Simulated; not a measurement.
Functionals compared on H on the 1x1 (100) surface of monoclinic ZrO2 (cut with top plane 2 O), one in a 1x1 cell, started at the site 'bridge O-O (span 5.2 Å)', in the program (plane waves, PAW). The structure was relaxed with PBE; the other rows are single points on it, each with its references at the same level. Cutoff 420 eV (500 eV for r2SCAN). The points keep PBE's geometry, so the relaxation of a polaron and the settling of charge on one site are left out.

Host crystal: monoclinic ZrO2, with a band gap (PBE, scalar-relativistic without spin-orbit coupling).

Slab: 25 atoms, 9.4 Å thick at the start under the adsorbate (thin: gaps and levels are the slab's own); k 4x4x1, smearing 0.01 eV, dipole-corrected; 12 atoms held, the rest relaxed; no symmetry held; spin-polarised, no spin-orbit, no U, no dispersion correction. The starting moment vanished. With an odd number of electrons and no moment, a band stays partly filled: the slab with H is metallic in all three functionals. At the end it is bonded to O. In PBE it is, or lies within 0.03 eV of, the lowest of the starts that converged. These notes are the PBE run's. RPBE: The program's check for a lower electronic state was not made. r2SCAN: The program's check for a lower electronic state was not made. Adsorption energies are against ½ H2(g). A negative adsorption energy means that the adsorbate is more stable on the surface than in its reference.

```tsv
functional	adsorption energy (eV)	highest filled level below the top vacuum level (eV)	magnetic moment of the cell (μB)	rough cost of the single point
PBE	0.75	2.57	0.00	–
RPBE	0.93	2.41	0.00	roughly 6 core-minutes
r2SCAN	[?]	[?]	0.00	very roughly 12 core-minutes
```

**Question.** Some entries are withheld; supply them.

**Answer.** 
- r2SCAN, adsorption energy (eV): 0.87
- r2SCAN, highest filled level below the top vacuum level (eV): 2.45

The program is an electronic-structure code.
